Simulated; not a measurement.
Cell and atoms of amorphous In₂₁Ga₂₁Zn₂₁O₈₄H:

```
CELL_PARAMETERS angstrom
     12.41898     0.00000     0.00000
      0.00000    12.41898     0.00000
      0.00000     0.00000    12.41898
ATOMIC_POSITIONS crystal
  In 0.84545 0.35091 0.72912
  In 0.55745 0.53577 0.00574
  In 0.78060 0.40756 0.21563
  In 0.56830 0.28456 0.04175
  In 0.25320 0.52269 0.30623
  In 0.52236 0.82501 0.05296
  In 0.99809 0.70859 0.51045
  In 0.05682 0.06561 0.86083
  In 0.47851 0.04564 0.20310
  In 0.04392 0.31437 0.92957
  In 0.56155 0.47523 0.72746
  In 0.42197 0.85876 0.50207
  In 0.72540 0.16679 0.28426
  In 0.64315 0.89227 0.33455
  In 0.71470 0.82417 0.59188
  In 0.38317 0.05562 0.95622
  In 0.16549 0.80849 0.72725
  In 0.69088 0.38709 0.47938
  In 0.58602 0.20056 0.79072
  In 0.01010 0.06605 0.31169
  In 0.78354 0.47212 0.94930
  Ga 0.34191 0.75171 0.88435
  Ga 0.83469 0.18967 0.01283
  Ga 0.93685 0.94525 0.06785
  Ga 0.52493 0.97035 0.73703
  Ga 0.79037 0.06033 0.72517
  Ga 0.74207 0.64722 0.38802
  Ga 0.19886 0.53837 0.57840
  Ga 0.33506 0.39130 0.10374
  Ga 0.05919 0.32165 0.23189
  Ga 0.29575 0.25354 0.86572
  Ga 0.10660 0.52739 0.08745
  Ga 0.84461 0.19494 0.50897
  Ga 0.99525 0.57034 0.74080
  Ga 0.12579 0.30158 0.68199
  Ga 0.66415 0.73703 0.86320
  Ga 0.45071 0.57439 0.49793
  Ga 0.21038 0.89270 0.03644
  Ga 0.36644 0.29526 0.62406
  Ga 0.48373 0.71303 0.71699
  Ga 0.32187 0.81867 0.25183
  Ga 0.90232 0.84208 0.75015
  Zn 0.29188 0.04540 0.70545
  Zn 0.17171 0.13487 0.08289
  Zn 0.34041 0.23495 0.24729
  Zn 0.90226 0.82964 0.31778
  Zn 0.89023 0.96836 0.51241
  Zn 0.06988 0.08320 0.60155
  Zn 0.20441 0.29584 0.45534
  Zn 0.22010 0.53311 0.85915
  Zn 0.51529 0.37399 0.31380
  Zn 0.50695 0.68874 0.27595
  Zn 0.79455 0.73659 0.04478
  Zn 0.67657 0.00930 0.97296
  Zn 0.04365 0.73283 0.94588
  Zn 0.09044 0.74156 0.24142
  Zn 0.34670 0.64413 0.08362
  Zn 0.96562 0.53825 0.32254
  Zn 0.60861 0.08172 0.53729
  Zn 0.16337 0.88751 0.46124
  Zn 0.35898 0.08916 0.45872
  Zn 0.76459 0.59241 0.66381
  Zn 0.97098 0.44784 0.53594
  O  0.52292 0.99909 0.03821
  O  0.46916 0.86300 0.22326
  O  0.48733 0.32714 0.70279
  O  0.08685 0.58809 0.22656
  O  0.94331 0.94391 0.21813
  O  0.15095 0.58706 0.71818
  O  0.75383 0.50205 0.36325
  O  0.08458 0.58012 0.95192
  O  0.17169 0.36963 0.32348
  O  0.62386 0.63867 0.74695
  O  0.70647 0.43911 0.64427
  O  0.21947 0.13386 0.92044
  O  0.35370 0.80877 0.02477
  O  0.30180 0.55601 0.46830
  O  0.05208 0.38734 0.09092
  O  0.52992 0.45538 0.45264
  O  0.34314 0.66592 0.25013
  O  0.86145 0.34028 0.53889
  O  0.07433 0.96559 0.00621
  O  0.90532 0.10002 0.60724
  O  0.82339 0.03387 0.02708
  O  0.90287 0.98450 0.80065
  O  0.29708 0.86589 0.38670
  O  0.19433 0.82438 0.16958
  O  0.87037 0.50954 0.09789
  O  0.62309 0.43314 0.87896
  O  0.67755 0.18891 0.95718
  O  0.23835 0.39364 0.61674
  O  0.44754 0.40689 0.01364
  O  0.08842 0.17500 0.21773
  O  0.87093 0.13838 0.37164
  O  0.64769 0.02004 0.81387
  O  0.25348 0.51570 0.11712
  O  0.50985 0.65833 0.10833
  O  0.80569 0.24344 0.15202
  O  0.64739 0.02811 0.23826
  O  0.75008 0.20747 0.73137
  O  0.66353 0.42579 0.08974
  O  0.35449 0.24580 0.48482
  O  0.26625 0.26313 0.10985
  O  0.51056 0.76673 0.86707
  O  0.79126 0.88481 0.41580
  O  0.13524 0.98983 0.72114
  O  0.01214 0.41149 0.69525
  O  0.53925 0.96958 0.44352
  O  0.05190 0.80258 0.37418
  O  0.39188 0.97424 0.80986
  O  0.69414 0.20142 0.48303
  O  0.76120 0.79460 0.76237
  O  0.14704 0.77003 0.56939
  O  0.05343 0.00394 0.46170
  O  0.10175 0.22899 0.55082
  O  0.70537 0.67157 0.53068
  O  0.85978 0.52520 0.80130
  O  0.93498 0.79069 0.04767
  O  0.35443 0.09539 0.30687
  O  0.65941 0.32154 0.31209
  O  0.04581 0.21980 0.78131
  O  0.89032 0.67180 0.36099
  O  0.00386 0.73851 0.78959
  O  0.53467 0.84284 0.64609
  O  0.99217 0.16740 0.99437
  O  0.49916 0.21475 0.17796
  O  0.72487 0.98958 0.60657
  O  0.44085 0.20990 0.90372
  O  0.68194 0.83788 0.99234
  O  0.71078 0.63055 0.96784
  O  0.90479 0.83417 0.59855
  O  0.08021 0.54207 0.47652
  O  0.31840 0.98451 0.56316
  O  0.27909 0.21077 0.71800
  O  0.18751 0.80712 0.90320
  O  0.66314 0.72917 0.28650
  O  0.28621 0.01450 0.08910
  O  0.48360 0.70900 0.43986
  O  0.86837 0.32644 0.91267
  O  0.44521 0.57940 0.64919
  O  0.51287 0.10231 0.66125
  O  0.38022 0.40427 0.25417
  O  0.33430 0.76136 0.73471
  O  0.91793 0.59530 0.60973
  O  0.93981 0.38872 0.29477
  O  0.34378 0.60526 0.92169
  O  0.20373 0.37321 0.87801
  H  0.93304 0.45987 0.09423
```

Level of theory: PBE, scalar-relativistic without spin-orbit coupling (plane waves to 420 eV, PAW). Neutral PBE cell, which sets geometry, pressure and energy: sampling: a 2×2×2 Γ-centred mesh; Fermi-Dirac width 0.02 eV; collinear spin, started from a total moment of 1 μB. The usual formal charges leave 1 electrons over, so the level spacing at the Fermi energy parts defect or band states and needn't be the band gap.

It comes from a first-principles melt-quench run, relaxed afterwards. The hot cell started wider than the set density and was brought back towards it in steps. It is a model cell: composition and starting density were chosen by hand, and all elements were melted together. No dispersion term was used. Its density started from a set value of 5.72 and ended at 5.72 g/cm³. The quench (nominally 330 K/ps over its main leg) was far faster than any real one, so the model tends to hold more defects than a real film. A cell of this size samples the disorder only roughly. The volume was held where the preparation left it.

Question: Give the pressure, the energy against reference phases and the spacing of the highest filled and lowest empty levels.

Answer: 
* **Pressure on a 2×2×2 Γ-centred mesh**: 9.5 kbar
* **Largest force and stress component on that mesh (the relaxation ran on the zone centre alone)**: 0.03 eV/Å and 1.5 GPa
* **Energy relative to spinel ZnGa2O4 + bixbyite In2O3 + wurtzite ZnO + H2 gas (lowest mix at this level among the phases computed, not always the ambient ones)**: 17.1 kJ/mol-atom
* **Level spacing at the Fermi energy on a 2×2×2 Γ-centred mesh (PBE)**: within the smearing (under twice its width)
* **Net moment**: 0.00 μB

The spare electrons fill defect levels or the bottom of the conduction band, and the levels at the Fermi energy are partly filled.

Bonds are counted up to In-In 3.12 Å, In-Ga 2.90 Å, In-Zn 2.90 Å, In-O 2.64 Å, In-H 2.08 Å, Ga-Ga 2.68 Å, Ga-Zn 2.68 Å, Ga-O 2.38 Å, Ga-H 1.84 Å, Zn-Zn 2.68 Å, Zn-O 2.46 Å, Zn-H 1.84 Å, O-O 1.58 Å, O-H 1.16 Å, H-H 0.90 Å. Two cations that share two anions don't count as bonded, nor two that share one unless they lie closer than In-In 3.04 Å, In-Ga 2.82 Å, In-Zn 2.82 Å, Ga-Ga 2.61 Å, Ga-Zn 2.61 Å, Zn-Zn 2.61 Å.
